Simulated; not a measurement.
System: C vacancy in 2H silicon carbide (neutral cell). The step: one C atom jumps into the vacancy from a nearby C site; the atom moves 3.01 Å along (0.02, 0.98, -0.01) of the unit cell; the moving atom starts with neighbours Si at 1.88, Si at 1.93, 2 Si at 1.95 Å and ends with Si at 1.89, Si at 1.90, Si at 1.91, Si at 1.92 Å. DFT values are from the program (plane-wave PAW, 420 eV unless said) in a cell of 72 host sites, spin-restricted, static, with no finite-size correction. The host's phase is taken as given; its stability against other phases was not computed. The charge state is imposed; whether it is stable for some Fermi level was not computed. Forms of the defect that were not tried may lie lower. For the PBE band: the saddle point's order was not checked.

```tsv
Level	Forward barrier (eV)	Cost of the band or of the saddle's single point
CHGNet universal potential (has no charge state), its own band	2.76	-
PBE, the Γ point alone, band relaxed	2.75	around 7 core-minutes (rough)
PBE, a 2×2×2 k-point mesh shifted by half a step along c, same geometries	3.28	around 40 core-seconds (rough)
r2SCAN at 500 eV, the Γ point alone, same geometries	[?]	roughly 24 core-seconds
```

**Question.** Complete the blanks.

**Answer.** 
- r2SCAN at 500 eV, the Γ point alone, same geometries, Forward barrier (eV): 3.09

The program is a code for electronic structure.
